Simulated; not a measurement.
Base system: TiC in the rock salt structure (space group Fm-3m, No. 225; relaxed with 0.1 eV smearing).

```
TiC
1.0
    0.00000     2.14668     2.14668
    2.14668     0.00000     2.14668
    2.14668     2.14668     0.00000
C Ti
1 1
Direct
  0.00000   0.00000   0.00000
  0.50000   0.50000   0.50000
```

Cartesian axes are those of the cell as printed.

Method: plane-wave PAW DFT at the PBEsol level (unnamed code 420 eV), scalar-relativistic without spin-orbit coupling.

For the base:

```
Property                        Result
-----------------------------  -------
Shortest interatomic distance  2.147 Å
```

Perturbation: the cell is compressed by 1.73 % along z with no lateral relaxation; the atoms relax in the strained cell.

**Question.** What does the calculation give for the stress, and for the energy relative to the base, after the change?

**Answer.** The stress (xx, yy, zz, yz, xz, xy; compression positive) amounts to (2.2, 2.2, 10.6, 0.0, 0.0, 0.0) GPa; the energy grows by 5.5 meV/atom.

No symmetry-breaking start was tried, so stability is untested. The final runs are not spin-polarised.
